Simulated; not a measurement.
Structures of equal composition on the (111)A surface of zinc-blende InP (In plane on top): 2x2 Mg adatom at H3; 2x2 Mg adatom at T4. The slabs share one bottom face, and each structure is named by its start. These are constructed structures in small cells; real faces may alloy, dewet or reconstruct in larger ones, and not all known structures of the face are among them. Slabs of about 14 Å, Fermi-Dirac smearing of 0.025 eV. Bottom of the slabs: H caps. Relaxed from the named starts with such symmetry as they have, on meshes of like density; energies extrapolated to zero smearing; spin only where a row says so; no spin-orbit coupling, no U. Brackets mark spin-polarised runs, whose order is one that fits the cell; their moments are per 2x2 cell. Where a second, spin-polarised start was run, the lower counts.

These are r2SCAN, at the PBE geometry (plane waves to 500 eV, PAW) values and carry that method's errors.

**Question.** Order them by energy per 1x1 cell (lowest first) at the level r2SCAN, at the PBE geometry.

**Answer.** 2x2 Mg adatom at T4 (0.000 eV [spin, 1.0 μB a cell], gap 0.51 eV on the mesh), 2x2 Mg adatom at H3 (0.014 eV [spin, 1.0 μB a cell], gap 0.29 eV on the mesh)
